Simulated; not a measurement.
A periodic model of amorphous alumina (Al28O42):

```yaml
crystal:
  lattice:
    - [9.15753, -0.43606, -0.10478]
    - [-0.43606, 9.87654, 0.15015]
    - [-0.10478, 0.15015, 9.11913]
  atoms:
    - { symbol: Al, position: [0.55514, 0.33331, 0.68897] }
    - { symbol: Al, position: [0.01938, 0.75757, 0.90291] }
    - { symbol: Al, position: [0.63590, 0.85443, 0.16056] }
    - { symbol: Al, position: [0.83961, 0.37280, 0.68662] }
    - { symbol: Al, position: [0.12703, 0.35190, 0.65186] }
    - { symbol: Al, position: [0.88870, 0.01635, 0.01103] }
    - { symbol: Al, position: [0.92291, 0.88119, 0.36793] }
    - { symbol: Al, position: [0.20140, 0.06910, 0.20694] }
    - { symbol: Al, position: [0.35831, 0.75438, 0.94889] }
    - { symbol: Al, position: [0.87108, 0.63996, 0.19068] }
    - { symbol: Al, position: [0.99441, 0.44532, 0.97349] }
    - { symbol: Al, position: [0.62769, 0.82303, 0.52703] }
    - { symbol: Al, position: [0.35012, 0.12666, 0.62723] }
    - { symbol: Al, position: [0.34194, 0.40959, 0.92870] }
    - { symbol: Al, position: [0.37362, 0.59678, 0.64122] }
    - { symbol: Al, position: [0.88452, 0.93297, 0.71392] }
    - { symbol: Al, position: [0.67219, 0.56734, 0.44041] }
    - { symbol: Al, position: [0.23033, 0.85618, 0.65316] }
    - { symbol: Al, position: [0.01738, 0.14529, 0.46584] }
    - { symbol: Al, position: [0.36777, 0.89262, 0.37242] }
    - { symbol: Al, position: [0.16608, 0.35491, 0.23021] }
    - { symbol: Al, position: [0.67397, 0.26619, 0.00860] }
    - { symbol: Al, position: [0.13418, 0.62605, 0.41099] }
    - { symbol: Al, position: [0.58871, 0.00249, 0.84510] }
    - { symbol: Al, position: [0.53776, 0.53252, 0.12770] }
    - { symbol: Al, position: [0.13388, 0.11524, 0.85925] }
    - { symbol: Al, position: [0.48913, 0.29124, 0.33093] }
    - { symbol: Al, position: [0.83063, 0.33007, 0.26520] }
    - { symbol: O, position: [0.19681, 0.51884, 0.57648] }
    - { symbol: O, position: [0.47462, 0.25671, 0.52335] }
    - { symbol: O, position: [0.85065, 0.34775, 0.06844] }
    - { symbol: O, position: [0.18584, 0.79270, 0.98657] }
    - { symbol: O, position: [0.03310, 0.80464, 0.70477] }
    - { symbol: O, position: [0.23422, 0.01036, 0.75706] }
    - { symbol: O, position: [0.24889, 0.76511, 0.47192] }
    - { symbol: O, position: [0.22711, 0.27883, 0.81545] }
    - { symbol: O, position: [0.00417, 0.72864, 0.30858] }
    - { symbol: O, position: [0.52956, 0.65653, 0.54099] }
    - { symbol: O, position: [0.43333, 0.45649, 0.75182] }
    - { symbol: O, position: [0.30474, 0.23797, 0.25020] }
    - { symbol: O, position: [0.17336, 0.51612, 0.28465] }
    - { symbol: O, position: [0.67341, 0.91342, 0.69693] }
    - { symbol: O, position: [0.18833, 0.20650, 0.55237] }
    - { symbol: O, position: [0.00036, 0.25811, 0.29797] }
    - { symbol: O, position: [0.99816, 0.44125, 0.78191] }
    - { symbol: O, position: [0.55587, 0.86556, 0.34154] }
    - { symbol: O, position: [0.51452, 0.36796, 0.03183] }
    - { symbol: O, position: [0.94536, 0.61017, 0.01453] }
    - { symbol: O, position: [0.67789, 0.67436, 0.14741] }
    - { symbol: O, position: [0.70719, 0.32220, 0.81888] }
    - { symbol: O, position: [0.49532, 0.14387, 0.77310] }
    - { symbol: O, position: [0.65363, 0.24123, 0.24826] }
    - { symbol: O, position: [0.52506, 0.47647, 0.31444] }
    - { symbol: O, position: [0.89226, 0.99506, 0.52240] }
    - { symbol: O, position: [0.08459, 0.01033, 0.35028] }
    - { symbol: O, position: [0.34295, 0.73809, 0.75178] }
    - { symbol: O, position: [0.94620, 0.08821, 0.80924] }
    - { symbol: O, position: [0.16658, 0.39565, 0.03683] }
    - { symbol: O, position: [0.94393, 0.28710, 0.56887] }
    - { symbol: O, position: [0.77784, 0.74421, 0.45586] }
    - { symbol: O, position: [0.87091, 0.85950, 0.91399] }
    - { symbol: O, position: [0.33660, 0.96307, 0.20309] }
    - { symbol: O, position: [0.39739, 0.58788, 0.01191] }
    - { symbol: O, position: [0.81985, 0.50091, 0.31621] }
    - { symbol: O, position: [0.70879, 0.08827, 0.98371] }
    - { symbol: O, position: [0.69912, 0.44462, 0.58293] }
    - { symbol: O, position: [0.82338, 0.92731, 0.19158] }
    - { symbol: O, position: [0.38083, 0.97215, 0.54291] }
    - { symbol: O, position: [0.08430, 0.08339, 0.04901] }
    - { symbol: O, position: [0.52304, 0.86963, 0.98655] }
```

Methods: PBE, scalar-relativistic without spin-orbit coupling; r2SCAN, scalar-relativistic without spin-orbit coupling; HSE06, scalar-relativistic without spin-orbit coupling. Neutral PBE cell, which sets geometry, pressure and energy: sampling: a 2×2×2 Γ-centred mesh; Fermi-Dirac width 0.02 eV; no spin polarisation. Exact exchange is cut at the faces of this 9 Å cell, which leaves hybrid gaps a finite-size error.

The cell was made by melting and quenching with the CHGNet potential and then relaxed with DFT. O atoms were pushed apart during the dynamics, to hinder bonds among them. The hot cell started wider than the set density and was brought back towards it in steps. It is the lowest in DFT energy of 2 quenches. It is a model cell: composition and starting density were chosen by hand, and all elements were melted together. No dispersion term was used. The simulated quench is rapid and tends to freeze in more defects than a deposited or slowly cooled glass has. One small periodic cell is one sample of the glass; other quenches scatter about these values. The volume was held where the preparation left it and the shape relaxed.

Q: Give the pressure, the energy against reference phases and the spacing of the highest filled and lowest empty levels.

A: 
```json
{
 "Pressure on a 2×2×2 Γ-centred mesh": "-1.29 GPa",
 "Largest force and stress component on that mesh (the relaxation ran on the zone centre alone)": "0.04 eV/Å and 1.4 GPa",
 "Energy relative to corundum (lowest mix at this level among the phases computed, not always the ambient ones)": "0.172 eV/atom",
 "Level gap on a 2×2×2 Γ-centred mesh (PBE)": "3.24 eV",
 "Level gap at the zone centre (PBE)": "3.26 eV",
 "Level gap at the zone centre (r2SCAN)": "3.86 eV",
 "Level gap at the zone centre (HSE06)": "4.94 eV",
 "Distance between the nearest levels spread over more than a fifth of the atoms or a third of the atoms of their main element (six at least) (PBE, zone centre)": "3.64 eV"
}
```

Q: At PBE and the zone centre, how localised are the states just below and above the Fermi level (participation number: the atoms over which a state spreads)?

A: The highest filled state is spread over 2.7 atoms' worth, largest on O32, with weights by element (charge in smoothed Voronoi cells) O 0.95, Al 0.05. The lowest empty state is spread over 64.3 atoms' worth, largest on Al25, with weights by element (charge in smoothed Voronoi cells) O 0.58, Al 0.42.

At PBE the levels at the filled edge of the gap are localised (band-tail or defect states), and the nearest spread-out levels lie 3.6 eV apart at the zone centre.

Bonds are counted up to Al-Al 2.66 Å, Al-O 2.28 Å, O-O 1.58 Å. Two cations that share two anions don't count as bonded, nor two that share one unless they lie closer than Al-Al 2.59 Å.

Added carriers, by PBE, scalar-relativistic without spin-orbit coupling on the zone centre alone. Charged cells keep the cell fixed and stand in a uniform background, with no image correction, at a width of 0.01 eV; where the count is odd the moment is locked at 1 μB, unless the neutral cell bore moments. Each starts from the undistorted neutral geometry alone. PBE's self-interaction favours spread-out carriers, so it can miss traps that a hybrid finds.

Q: What happens at PBE when the cell takes an extra electron and the atoms relax?

A: Relaxation lowers the charged cell by 0.01 eV. The largest moves are O46 0.02 Å, O67 0.01 Å, Al23 0.01 Å, Al24 0.01 Å. The level that holds the added charge spreads over 63.7 atoms' worth, most on Al25 (weight 0.03): a carrier spread over the cell. No bond crosses its cut-off with a change of over 0.15 Å (metal-metal contacts aside). Made neutral again at that geometry, the cell lies +0.01 eV from the neutral start.

Q: What happens at PBE when the cell takes a hole and the atoms relax?

A: Relaxation lowers the charged cell by 0.15 eV. The largest moves are O41 0.20 Å, O62 0.16 Å, O36 0.10 Å, O32 0.08 Å. The level that was emptied spreads over 8.0 atoms' worth, most on O41 (weight 0.26): a partly localised carrier. No bond crosses its cut-off with a change of over 0.15 Å (metal-metal contacts aside). Made neutral again at that geometry, the cell lies +0.23 eV from the neutral start.
